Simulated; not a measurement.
Start of a relaxation of bcc W (1 1 1) on zinc-blende CuI (1 1 1) (film strained to the substrate, faces as cut), prepared with a machine-learned potential:

```
CELL_PARAMETERS angstrom
      4.29921     0.00000    -0.16414
     -2.14960     3.72322    -0.01126
     -2.60934    -0.95406    23.99263
ATOMIC_POSITIONS crystal
  Cu 0.83840 0.92824 0.02202
  Cu 0.48384 0.88740 0.19272
  Cu 0.94518 0.59074 0.33655
  Cu 0.42608 0.28976 0.48498
  I  0.33742 0.82565 0.08021
  I  0.85118 0.56707 0.22677
  I  0.31941 0.27240 0.37490
  I  0.77714 0.96557 0.51620
  W  0.11745 0.12166 0.63570
  W  0.74903 0.44155 0.60090
  W  0.86274 0.48627 0.71778
  W  0.48658 0.80232 0.67544
  W  0.60942 0.85211 0.79827
  W  0.23671 0.16939 0.75904
  W  0.36334 0.22126 0.88348
  W  0.98639 0.53717 0.84137
  W  0.10995 0.58444 0.96100
  W  0.73250 0.90276 0.91901
```

The numbers are results of PBE (plane waves to 420 eV, PAW), not measurements. Scalar-relativistic, without spin–orbit coupling; the runs are not spin-polarised. Its k-point mesh 8×8×1, Fermi–Dirac width 0.05 eV.

Held fixed: cell quantities a, b, gamma; free forces relaxed under 0.04 eV/Å.

Q: What does it relax into, and how much energy is released?

A: The energy falls by 0.385 eV, and the end has space group P1.

```
CELL_PARAMETERS angstrom
      4.29594    -0.00242    -0.23459
     -2.15115     3.72208    -0.04467
     -2.99241    -1.38852    24.19102
ATOMIC_POSITIONS crystal
  Cu 0.89270 0.01587 0.02318
  Cu 0.45362 0.80663 0.19236
  Cu 0.98114 0.56928 0.33738
  Cu 0.51026 0.33209 0.48574
  I  0.30325 0.72296 0.08169
  I  0.83539 0.49666 0.22830
  I  0.36593 0.26090 0.37565
  I  0.89067 0.02164 0.52036
  W  0.04822 0.09762 0.63899
  W  0.66303 0.40564 0.60035
  W  0.81854 0.48174 0.71684
  W  0.43181 0.78890 0.67666
  W  0.59211 0.86756 0.79717
  W  0.20697 0.17541 0.75822
  W  0.36815 0.25507 0.87970
  W  0.98093 0.56167 0.83901
  W  0.13786 0.63922 0.95688
  W  0.75218 0.94691 0.91785
```
